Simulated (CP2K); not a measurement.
Worked example: self-consistent single point of Mo2WSe2S4 (P3m1, 9 atoms in the cell) in CP2K.

Level of theory: CP2K with PBEsol, GPW, DZVP-MOLOPT-SR-GTH basis, GTH-PBE potentials (GTH_POTENTIALS).

The change in words: lattice scaled by 0.985; CUTOFF: 500 Ry → 300 Ry. Reference geometry:
```
CELL_PARAMETERS angstrom
      3.23291     0.00000     0.00000
     -1.61645     2.79978     0.00000
      0.00000     0.00000    30.20289
ATOMIC_POSITIONS crystal
  Mo 0.00000 0.00000 0.11286
  Mo 0.33333 0.66667 0.34824
  W  0.00000 0.00000 0.57988
  Se 0.33333 0.66667 0.05627
  Se 0.33333 0.66667 0.16936
  S  0.00000 0.00000 0.39962
  S  0.33333 0.66667 0.52829
  S  0.33333 0.66667 0.63146
  S  0.00000 0.00000 0.29686
```

Reference input (self-consistent single point, DFT PBEsol, GPW, DZVP-MOLOPT-SR-GTH basis, GTH-PBE potentials (GTH_POTENTIALS)): CUTOFF = 500 Ry; REL_CUTOFF = 40 Ry; KPOINTS/SCHEME = MONKHORST-PACK 8 8 1; GAMMA_CENTERED = T; XC_FUNCTIONAL = PBE:PBESOL; Mo/BASIS_SET = DZVP-MOLOPT-SR-GTH-q14; Mo/POTENTIAL = GTH-PBE-q14; W/BASIS_SET = DZVP-MOLOPT-SR-GTH-q14; W/POTENTIAL = GTH-PBE-q14; Se/BASIS_SET = DZVP-MOLOPT-SR-GTH-q6; Se/POTENTIAL = GTH-PBE-q6; S/BASIS_SET = DZVP-MOLOPT-SR-GTH-q6. This run's input differs from it in these lines:

```diff
@@ -16,3 +16,3 @@
     &MGRID
-      CUTOFF 500
+      CUTOFF 300
       REL_CUTOFF 40
@@ -62,4 +62,4 @@
     &CELL
-      ABC 3.23291000 3.23290984 30.20289000
-      ALPHA_BETA_GAMMA 90.00000000 90.00000000 120.00000167
+      ABC 3.18441600 3.18441587 29.74984700
+      ALPHA_BETA_GAMMA 90.00000000 90.00000000 120.00000137
       PERIODIC XYZ
```

Log, with long lists cut:

```
 SCF WAVEFUNCTION OPTIMIZATION

  Step     Update method      Time    Convergence         Total energy    Change
     1 NoMix/Diag. 0.30E+00      -     1.37514932      -265.6056634562 -2.66E+02
     2 Broy./Diag. 0.30E+00      -     0.26516654      -268.1154087864 -2.51E+00
     3 Broy./Diag. 0.30E+00      -     0.07170518      -264.5792770161  3.54E+00
     4 Broy./Diag. 0.30E+00      -     0.02693908      -264.5791267908  1.50E-04
     5 Broy./Diag. 0.30E+00      -     0.01646479      -264.1351759703  4.44E-01
     6 Broy./Diag. 0.30E+00      -     0.00374117      -264.2610108251 -1.26E-01
   [... 12 lines left out ...]
    19 Broy./Diag. 0.30E+00      -     0.00000573      -264.3042902947  2.39E-05
    20 Broy./Diag. 0.30E+00      -     0.00000272      -264.3042814078  8.89E-06
    21 Broy./Diag. 0.30E+00      -     0.00000163      -264.3042767812  4.63E-06
    22 Broy./Diag. 0.30E+00      -     0.00000093      -264.3042839414 -7.16E-06
  *** SCF run converged in    22 steps ***

  Overlap energy of the core charge distribution:               0.00000000431312
  Self energy of the core charge distribution:               -496.09880744895969
  Core Hamiltonian energy:                                    110.79015470550934
  Hartree energy:                                             157.47647684368692
  Exchange-correlation energy:                                -36.47210804591310

  Total energy:                                              -264.30428394136345

                     Mulliken Population Analysis

 #  Atom  Element  Kind  Atomic population                           Net charge
       1     Mo       1         14.240163                             -0.240163
       2     Mo       1         14.837673                             -0.837673
   [... lines left out ...]

 STRESS| Analytical stress tensor [bar]
 STRESS|                        x                   y                   z
 STRESS|      x        1.25745219525E+04  -7.32858619265E-01  -1.43663957827E-03
 STRESS|      y       -7.32858619265E-01   1.25737547844E+04  -8.59017339388E-03
 STRESS|      z       -1.43663957827E-03  -8.59017339388E-03   2.54424677624E+04
 STRESS| 1/3 Trace                                             1.68635814998E+04
```

The run converged in 22 iterations. Against the reference run the free energy drops by 4.1 meV/atom, the pressure goes from -2.50 to 1.69 GPa, the largest force goes from 0.339 to 0.608 eV/Å and the gap on the mesh goes from 1.020 to 1.147 eV.

The cell holds a slab of three layers with a wide vacuum gap along c, so the pressure is an average over a volume that includes vacuum and isn't that of a bulk crystal; scaling the lattice also thins the layers and the vacuum. The starting cell comes from a database of computed structures (which also holds hypothetical and non-ambient phases and stackings), without a prior relaxation at this level. For this run, on top of that: lattice scaled by 0.985. Spin-orbit coupling is off. Values carry the incompleteness of an atom-centred basis. The potentials were made for another functional than the one used.

Cost on one core of a shared machine: roughly 2 min.
